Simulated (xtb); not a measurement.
xtb 6.7.1, GFN2-xTB: Mg(fmdH)(nacnac) (CC1=CC(C)=[N](C)->[Mg]2([NH]C=[NH]->2)[N]1C), 29 atoms. The geometry is a generated start, not checked to be a minimum at this level.

```yaml
method: GFN2-xTB
"--acc": 1 (default)
"--etemp (K)": 300 (default)
detailed input (--input): "none: ANC optimiser, Lindh (1995) Hessian, microcycle=20, maxdispl=1.0, hlow=0.01 (default)"
basis_functions: 74
valence_electrons: 70
```

```xyz
29

Mg     0.5770    -0.4179     1.0069
C      1.7831    -1.1130     2.8585
N      0.8586    -1.8679     2.3386
N      2.0098     0.0482     2.3174
H      2.3622    -1.4503     3.7334
H      0.7215    -2.7601     2.7949
H      2.7415     0.5942     2.7524
C      0.6549    -0.1664    -3.2486
C      0.2460    -0.0535    -1.7985
C     -0.9107     0.6788    -1.5318
C     -1.5449     0.9617    -0.3189
C     -2.8256     1.7686    -0.4180
N     -1.0879     0.5644     0.8414
C     -1.7565     0.8650     2.0826
N      0.9662    -0.6457    -0.8733
C      2.1361    -1.3952    -1.2486
H      0.0099     0.4294    -3.8872
H      1.6831     0.1708    -3.3818
H      0.6001    -1.2048    -3.5762
H     -1.3983     1.0873    -2.4060
H     -3.0521     2.0008    -1.4539
H     -3.6629     1.2068    -0.0044
H     -2.7329     2.7070     0.1279
H     -2.0402    -0.0746     2.5683
H     -1.0513     1.3764     2.7446
H     -2.6487     1.4860     1.9793
H      2.9238    -0.7463    -1.6594
H      1.9117    -2.1730    -1.9898
H      2.5265    -1.8767    -0.3499
```

The structure is relaxed from this start with --opt LEVEL for the levels crude, sloppy, loose, lax, normal, tight, vtight, extreme, once each. Up to the end of the extreme run atoms move by at most 0.86 Å along an axis.

Problem. Choose the cheapest level whose final energy lies within 1 meV of that of extreme.

Solution. normal: 28 cycles against 42, ending 0.18 meV above.

| level | cycles | energy above the extreme run (meV) | gradient norm (eV/Å) |
|---|---|---|---|
| crude | 1 | 91 | 0.20 |
| sloppy | 1 | 91 | 0.20 |
| loose | 1 | 91 | 0.20 |
| lax | 24 | 1.3 | 0.11 |
| normal | 28 | 0.18 | 0.029 |
| tight | 31 | 0.041 | 0.0066 |
| vtight | 37 | under 0.01 | 0.0082 |
| extreme | 42 | — | 0.0019 |
